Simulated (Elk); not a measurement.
Worked example: self-consistent single point of Cs (Fm-3m, 1 atom in the cell) in Elk.

Computed with LDA (PW92), all-electron FP-LAPW, Elk's shipped species files, APW+lo basis with extra local orbitals (Elk).

```
CELL_PARAMETERS angstrom
      0.00000     3.94834     3.94834
      3.94834     0.00000     3.94834
      3.94834     3.94834     0.00000
ATOMIC_POSITIONS crystal
  Cs 0.00000 0.00000 0.00000
```

Reference input (self-consistent single point, DFT, PBE, all-electron FP-LAPW, Elk's shipped species files, APW+lo basis with extra local orbitals): xctype = 20; rgkmax = 8; stype = 0; swidth = 0.00999582 Ha; ngridk = 10 10 10; gmaxvr = 14 1/bohr; nxlo = 2; lorbcnd = true; lmaxi = 2; maxscl = 100. This run's input differs from it in these lines:

```diff
@@ -2,5 +2,2 @@
   0
-
-xctype
-  20
```

Log, with long lists cut:

```
│ Self-consistent loop started │
│ Loop number : 1 │
 total energy                :     -7785.37826703
│ Loop number : 2 │
 total energy                :     -7785.37764598
RMS change in Kohn-Sham potential (target) :   0.2590431070E-01 (  0.1000000000E-05)
Absolute change in total energy (target)   :   0.6210471684E-03 (  0.1000000000E-03)
│ Loop number : 3 │
 total energy                :     -7785.34785398
RMS change in Kohn-Sham potential (target) :   0.2507783508E-01 (  0.1000000000E-05)
Absolute change in total energy (target)   :   0.2994726036E-01 (  0.1000000000E-03)
│ Loop number : 4 │
   [... lines left out ...]
Absolute change in total energy (target)   :   0.6753553707E-03 (  0.1000000000E-03)
│ Loop number : 12 │
 total energy                :     -7784.18621426
RMS change in Kohn-Sham potential (target) :   0.7331792275E-07 (  0.1000000000E-05)
Absolute change in total energy (target)   :   0.1688660186E-03 (  0.1000000000E-03)
│ Loop number : 13 │
 total energy                :     -7784.18621288
RMS change in Kohn-Sham potential (target) :   0.6865569915E-08 (  0.1000000000E-05)
Absolute change in total energy (target)   :   0.4360349249E-04 (  0.1000000000E-03)
Convergence targets achieved

│ Loop number : 14 │

Energies :
 Fermi                       :     0.431293711894E-01
 total energy                :     -7784.18621294

Density of states at Fermi energy :    33.56466307
 (states/Hartree/unit cell)

Estimated indirect band gap :   0.1851021201E-02
 from k-point      6 to k-point     37
Estimated direct band gap   :   0.3001915393E-01
 at k-point      6

Charges :
 core                        :    36.00000000
 valence                     :    19.00000000
 interstitial                :    2.024826449
 muffin-tins (core leakage)
  species :    1 (Cs)
   atom    1                 :    52.97517355     (  0.1254966797E-04)
 total in muffin-tins        :    52.97517355
 total calculated charge     :    54.99813407
 total charge                :    55.00000000
 error                       :   0.1865931599E-02

│ Self-consistent loop stopped │
```

The run converged in 14 iterations. The count includes the last loop, which Elk runs after its targets are met. 

The starting cell comes from a database of computed structures (which also holds hypothetical and non-ambient phases and stackings), without a prior relaxation at this level. Values depend on the basis (sphere radii, cutoffs, local orbitals), which need not be converged. The log's line on a gap gives a spacing of levels on this mesh, which the program prints for metals too.
